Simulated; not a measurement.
A 64-atom cell of As on the Si site + Sb on the Si site in silicon, charge +2, off equilibrium (a step of a relaxation). Computed with PBE, PAW (plane waves to 420 eV). 2×2×2 shifted k-points, no spin polarisation. The relaxation began from the geometry relaxed at the charge before, with small random moves.

```
64
Lattice="10.940 0.000 0.000 0.000 10.940 0.000 0.000 0.000 10.940" Properties=species:S:1:pos:R:3 pbc="T T T"
As    -0.099    -0.094    -0.084
Si    -0.138     2.860     2.865
Sb     1.381     1.409     1.372
Si     1.381     4.134     4.136
Si     2.854    -0.134     2.861
Si     2.868     2.862    -0.137
Si     4.133     1.382     4.136
Si     4.137     4.136     1.383
Si     0.000    -0.002     5.480
Si     0.012     2.743     8.184
Si     1.368     1.368     6.828
Si     1.346     4.139     9.538
Si     2.736     0.012     8.188
Si     2.736     2.737     5.481
Si     4.137     1.349     9.545
Si     4.103     4.107     6.834
Si     0.001     5.477     0.001
Si     0.011     8.184     2.743
Si     1.366     6.830     1.367
Si     1.351     9.537     4.143
Si     2.732     5.475     2.733
Si     2.740     8.186     0.014
Si     4.104     6.829     4.105
Si     4.141     9.537     1.349
Si    -0.006     5.487     5.484
Si    -0.022     8.188     8.192
Si     1.372     6.841     6.841
Si     1.405     9.510     9.508
Si     2.740     5.480     8.191
Si     2.741     8.189     5.482
Si     4.104     6.836     9.566
Si     4.105     9.564     6.839
Si     5.477    -0.003     0.000
Si     5.478     2.735     2.739
Si     6.826     1.365     1.367
Si     6.833     4.104     4.108
Si     8.188     0.013     2.739
Si     8.185     2.738     0.017
Si     9.540     1.351     4.141
Si     9.540     4.140     1.347
Si     5.481    -0.007     5.483
Si     5.479     2.741     8.191
Si     6.836     1.371     6.840
Si     6.836     4.105     9.564
Si     8.186    -0.018     8.189
Si     8.189     2.741     5.485
Si     9.495     1.419     9.502
Si     9.564     4.108     6.835
Si     5.483     5.482    -0.005
Si     5.478     8.187     2.740
Si     6.833     6.835     1.373
Si     6.837     9.564     4.104
Si     8.187     5.481     2.740
Si     8.179     8.180    -0.022
Si     9.561     6.837     4.106
Si     9.502     9.493     1.428
Si     5.468     5.469     5.470
Si     5.469     8.197     8.202
Si     6.833     6.835     6.836
Si     6.827     9.566     9.569
Si     8.200     5.470     8.201
Si     8.198     8.202     5.473
Si     9.567     6.823     9.571
Si     9.567     9.567     6.828
```

Which atoms (counted from 1) feel the largest forces, and how much energy is released by the end of this relaxation?


```json
[
 {"atom": "Sb3", "Fx": "0.50", "Fy": "0.24", "Fz": "0.60", "size (eV/Å)": "0.82"},
 {"atom": "As1", "Fx": "-0.42", "Fy": "-0.31", "Fz": "-0.39", "size (eV/Å)": "0.65"},
 {"atom": "Si28", "Fx": "0.18", "Fy": "-0.07", "Fz": "0.01", "size (eV/Å)": "0.19"},
 {"atom": "Si5", "Fx": "-0.05", "Fy": "0.03", "Fz": "-0.14", "size (eV/Å)": "0.15"},
 {"atom": "Si45", "Fx": "-0.05", "Fy": "-0.10", "Fz": "-0.06", "size (eV/Å)": "0.13"},
 {"atom": "Si6", "Fx": "-0.08", "Fy": "0.06", "Fz": "-0.08", "size (eV/Å)": "0.13"}
]
```
Relaxation lowers the energy by 0.037 eV.
